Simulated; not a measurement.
Checking a run of the unnamed code on Cd₂InAgTe₄ (I-42m, 8 atoms in the cell). The aim is a self-consistent single point with DFT, LDA (PW92), plane waves, PAW files made with PBE.

The input file:

Unnamed-code input:
```yaml
# Cd2InAgTe4
crystal:
  lattice:
    - [-3.29291400, 3.29291400, 6.52916800]
    - [3.29291400, -3.29291400, 6.52916800]
    - [3.29291400, 3.29291400, -6.52916800]
  atoms:
    - { symbol: Cd, position: [0.75000000, 0.25000000, 0.50000000] }
    - { symbol: Cd, position: [0.25000000, 0.75000000, 0.50000000] }
    - { symbol: In, position: [0.50000000, 0.50000000, 0.00000000] }
    - { symbol: Ag, position: [0.00000000, 0.00000000, 0.00000000] }
    - { symbol: Te, position: [0.12558000, 0.12558000, 0.49654000] }
    - { symbol: Te, position: [0.87442000, 0.37096000, 0.00000000] }
    - { symbol: Te, position: [0.62904000, 0.62904000, 0.50346000] }
    - { symbol: Te, position: [0.37096000, 0.87442000, 0.00000000] }
basis:
  ecutwfc: 50
kpoints:
  mp_grid: { grid: [5, 5, 5] }
hamiltonian:
  xc: lda
  pseudopotentials: { paw: { folder: ./paw }, kind: paw }
scf:
  occupations: { method: gaussian, width: 0.0015 Ry }
output:
  forces: true
  eigenvalues: true
  stress: true
```

Output (repeated stretches shortened):

```
WARN basis.ecutwfc = 50 eV is below the records' recommended cutoff, and the density's cutoff is lower with it unless basis.ecutrho_ratio is high enough to …
   [... lines left out ...]
Space group: I-42m (ITA 121), of the structure as read, at distance tolerance 6.6e-5 Å
k-points: 18 of 125 (time reversal used)
PAW frozen core: Cd, regenerated for the run's functional, and the local potential with it
PAW frozen core: In, regenerated for the run's functional, and the local potential with it
PAW frozen core: Ag, regenerated for the run's functional, and the local potential with it
PAW frozen core: Te, regenerated for the run's functional, and the local potential with it
Initial density: superposition of atomic densities (chi_scale 0.1, normalization cell, long waves kept (reshape's long-wave potential 0.03 eV rms))
Initial wavefunctions: pseudopotential atomic-orbital guess
Eigensolver: davidson
Functional: x = slater, c = lda
SCF iter   1: F=—  HF=-53269.639735 eV  |F-HF|=—  |Δ(HF+E_count)|=         —  Δρ=1.38e0  dr2=5.63e3  ethr=3.10e-3  ⟨swp⟩=1.0  Hψ=4092  notcnv=0
all-band conjugate gradients solve this SCF's bands
preconditioner: auto → LDOS
SCF iter   2: F=—  HF=-49547.493317 eV  |F-HF|=—  |Δ(HF+E_count)|=    3.72e3  Δρ=1.76e-1  dr2=1.60e2  ethr=3.10e-3  ⟨swp⟩=7.1  Hψ=8936  notcnv=0  defer=135
   [... lines left out ...]
SCF iter   9: F=—  HF=-49482.427318 eV  |F-HF|=—  |Δ(HF+E_count)|=   5.64e-5  Δρ=3.44e-5  dr2=6.65e-6  ethr=1.48e-7  ⟨swp⟩=2.2  Hψ=1975  notcnv=0  defer=114
SCF iter  10: F=—  HF=-49482.427306 eV  |F-HF|=—  |Δ(HF+E_count)|=   1.19e-5  Δρ=7.48e-6  dr2=3.53e-7  ethr=4.89e-9  ⟨swp⟩=2.0  Hψ=2116  notcnv=0  defer=114
SCF iter  11: F=-49482.427306 eV  HF=-49482.427306 eV  |F-HF|=5.24e-8  |Δ(HF+E_count)|=   8.77e-8  Δρ=2.61e-6  dr2=6.25e-8  ethr=7.35e-11  ⟨swp⟩=13.8  Hψ=6357  notcnv=0
SCF 1 converged in 11 iterations: F = -49482.427306 eV  dr2 = 6.25e-8
Free energy (F): -49482.427306 eV
Internal energy: -49482.424719 eV  (E = F + TS)
E sigma→0 (E₀):  -49482.426013 eV
Entropy (-TS):   -0.002587 eV (-0.323 meV/atom)
Fermi energy:    11.962728 eV
--- Forces (eV/Å), atoms counted from 1 ---
  atom   1  Cd    -0.00000000     0.00000000     0.00000000
  atom   2  Cd     0.00000000    -0.00000000     0.00000000
  atom   3  In     0.00000000     0.00000000     0.00000000
  atom   4  Ag    -0.00000000     0.00000000     0.00000000
  atom   5  Te    -1.30347141    -1.30347141     1.42308971
  atom   6  Te    -1.30347141     1.30347141    -1.42308971
  atom   7  Te     1.30347141     1.30347141     1.42308971
  atom   8  Te     1.30347141    -1.30347141    -1.42308971
--- Stress (GPa, compression-positive) ---
     -284.473824      -0.000000       0.000000
       -0.000000    -284.473824      -0.000000
       -0.000000      -0.000000    -291.802814
  P = ⅓ Tr σ = -286.9168 GPa (-2869.168 kbar)
  The stress holds the Pulay correction. Without it, at fixed plane waves, as pw.x and ABINIT print it: P = -2505.6068 GPa
```

### Question
Is anything amiss in this input, and did it matter?

### Answer
The run is not sound. The fault is this: a cutoff meant in Ry typed as a bare number, read as eV. A bare number is read in the key's own unit, and eV, Ry (13.6 eV) and Ha (27.2 eV) lie far apart, so the setting ends up far from the one that was meant. To fix it, convert the value to the unit that the key expects. The run converged in 11 iterations without an error; against the sound input the free energy goes up by 872 eV/atom, the pressure goes from -3.39 to -286.9 GPa and the largest force goes from 0.092 to 2.329 eV/Å. At a fixed set of plane waves, without the program's Pulay estimate, the pressure is -2505.61 GPa against -3.41 GPa.

The sound input it was made from differs as follows (other fixes are possible):
```diff
-basis:
-  ecutwfc: 50
```

With that input, the run converged in 9 iterations: free energy E − TS (on the zero of these files) -56462.3657 eV; gap on the k-point mesh 0.09 eV; pressure -3.39 GPa; largest force (vector length) 0.092 eV/Å (DFT, LDA (PW92), plane waves, PAW files made with PBE).

On the sound input: the starting cell comes from a database of computed structures (which also holds hypothetical and non-ambient phases and stackings), without a prior relaxation at this level. Its lattice was rescaled by a random factor within 2.5 % of one. Spin-orbit coupling is off. With a pressure of about -3 GPa the cell is away from its equilibrium volume at this level. The unnamed code's pressure includes its estimate of the finite-basis (Pulay) stress.
